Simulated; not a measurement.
A (0001) superlattice of 6 layers of GaN and 6 of InN (both in the wurtzite type), in-plane lattice that of GaN; the cell holds Ga6N12In6. The layers are 15.7 Å (GaN) and 18.6 Å (InN) thick, and the averaged potential energy of an electron has a slope of +8.6 MV/cm × e in GaN.

The numbers are results of PBE (plane waves to 420 eV, PAW), not measurements. Scalar-relativistic, without spin–orbit coupling. Its k-point mesh 12×12×1, Fermi–Dirac width 0.01 eV. PBE leaves this superlattice without a gap (the bands overlap by 0.03 eV), so free carriers can screen the fields, and the slopes are not those of an insulating superlattice.

Question: What slope does periodicity ask of InN, and what drop builds up across GaN?

Answer: The potential must return over a period, so the slope in InN is −(+8.6) × 15.7 / 18.6 = -7.3 MV/cm × e if the steps at the two interfaces cancel; the supercell shows -5.9. The drop across GaN is 1.35 eV.
